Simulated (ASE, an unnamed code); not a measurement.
A thermal frame of Li3OCl (antiperovskite; a metastable compound), cell Li24Cl8O8, started from the crystal [in the CHGNet run: it stayed crystalline; mean temperature 492 K (target 500 K); density 1.89 g/cm³, volume +6 % from the start crystal's], from MD with the machine-learned potential CHGNet 0.3.0 in ASE at 500 K. DFT level: PBE (plane waves, PAW; the unnamed code).

- plane-wave cutoff = 420 eV
- k-points = Γ only
- Fermi-Dirac width = 0.043 eV
- spin = not polarised; no spin-orbit coupling

A check of the k-sampling: on the last frame of the same run a denser mesh moved the PBE forces by 0.027 eV/Å rms, the static pressure by -0.60 GPa and the free energy by -21 meV/atom. CHGNet's forces on these frames are only 0.84 times the DFT ones, so the atoms are displaced more than DFT's own dynamics would at this temperature.

```yaml
crystal:
  lattice:
    - [7.97951, 0.00000, 0.00000]
    - [0.00000, 7.97951, 0.00000]
    - [0.00000, 0.00000, 7.97951]
  atoms:
    - { symbol: O, position: [0.20416, 0.23556, 0.25420] }
    - { symbol: Cl, position: [0.00493, 0.98707, 0.03334] }
    - { symbol: Li, position: [0.20781, 0.18511, 0.97327] }
    - { symbol: Li, position: [0.21483, 0.00551, 0.28594] }
    - { symbol: Li, position: [0.95753, 0.24857, 0.19650] }
    - { symbol: O, position: [0.18489, 0.24672, 0.75348] }
    - { symbol: Cl, position: [0.96768, 0.98474, 0.48214] }
    - { symbol: Li, position: [0.14480, 0.24734, 0.51384] }
    - { symbol: Li, position: [0.22167, 0.97095, 0.69412] }
    - { symbol: Li, position: [0.93843, 0.20518, 0.81088] }
    - { symbol: O, position: [0.21019, 0.72433, 0.23939] }
    - { symbol: Cl, position: [0.96507, 0.45408, 0.97171] }
    - { symbol: Li, position: [0.20849, 0.77968, 0.97806] }
    - { symbol: Li, position: [0.21902, 0.49534, 0.19006] }
    - { symbol: Li, position: [0.96847, 0.73956, 0.23273] }
    - { symbol: O, position: [0.21507, 0.71813, 0.74784] }
    - { symbol: Cl, position: [0.95165, 0.46557, 0.48337] }
    - { symbol: Li, position: [0.18524, 0.71893, 0.49925] }
    - { symbol: Li, position: [0.20417, 0.47568, 0.78876] }
    - { symbol: Li, position: [0.95130, 0.73337, 0.74919] }
    - { symbol: O, position: [0.70922, 0.24245, 0.23524] }
    - { symbol: Cl, position: [0.47561, 0.98572, 0.00229] }
    - { symbol: Li, position: [0.71296, 0.29955, 0.96851] }
    - { symbol: Li, position: [0.66951, 0.99719, 0.23936] }
    - { symbol: Li, position: [0.45604, 0.26063, 0.21143] }
    - { symbol: O, position: [0.69920, 0.24777, 0.73513] }
    - { symbol: Cl, position: [0.47853, 0.92524, 0.49039] }
    - { symbol: Li, position: [0.72351, 0.27152, 0.47983] }
    - { symbol: Li, position: [0.69563, 0.96997, 0.73309] }
    - { symbol: Li, position: [0.44334, 0.25958, 0.71269] }
    - { symbol: O, position: [0.70413, 0.73290, 0.23773] }
    - { symbol: Cl, position: [0.46113, 0.48332, 0.99145] }
    - { symbol: Li, position: [0.69996, 0.75482, 0.99605] }
    - { symbol: Li, position: [0.71249, 0.47137, 0.23288] }
    - { symbol: Li, position: [0.44775, 0.73832, 0.23071] }
    - { symbol: O, position: [0.72070, 0.73968, 0.74434] }
    - { symbol: Cl, position: [0.49395, 0.47824, 0.50135] }
    - { symbol: Li, position: [0.70421, 0.70124, 0.48895] }
    - { symbol: Li, position: [0.76505, 0.48892, 0.74555] }
    - { symbol: Li, position: [0.48711, 0.70908, 0.75677] }
```

Forces from the machine-learned potential CHGNet 0.3.0 on some atoms (eV/Å):

```
atom              Fx Fy Fz
----  --------------------
Li3      0.284 0.128 0.642
Li4   -0.077 -0.308 -0.151
O6     0.601 -1.001 -0.526
Li13    0.183 -0.097 0.342
O16    -0.351 0.538 -0.167
O21   -0.111 -0.116 -0.539
Cl22  -0.159 -0.103 -0.226
Li23   -0.704 -0.549 0.393
Li24    0.320 -0.073 0.219
O26     0.484 -0.400 0.500
Cl27    -0.401 0.509 0.248
Li28   -0.125 -0.310 0.210
Cl32    0.054 0.040 -0.022
Li33    0.027 -0.035 0.215
Li38   -0.077 0.292 -0.253
Li39  -0.387 -0.102 -0.496
```

Give the DFT forces on the same atoms (eV/Å).


| atom | Fx Fy Fz |
|---|---|
| Li3 | 0.363 0.154 0.614 |
| Li4 | -0.110 -0.305 -0.234 |
| O6 | 0.803 -1.150 -0.596 |
| Li13 | 0.265 -0.170 0.387 |
| O16 | -0.554 0.627 -0.045 |
| O21 | -0.104 -0.115 -0.598 |
| Cl22 | -0.283 -0.102 -0.288 |
| Li23 | -0.932 -0.736 0.409 |
| Li24 | 0.462 -0.072 0.218 |
| O26 | 0.607 -0.547 0.653 |
| Cl27 | -0.551 0.649 0.242 |
| Li28 | -0.135 -0.324 0.302 |
| Cl32 | 0.035 0.032 -0.009 |
| Li33 | 0.056 -0.109 0.269 |
| Li38 | -0.112 0.320 -0.313 |
| Li39 | -0.558 -0.130 -0.673 |
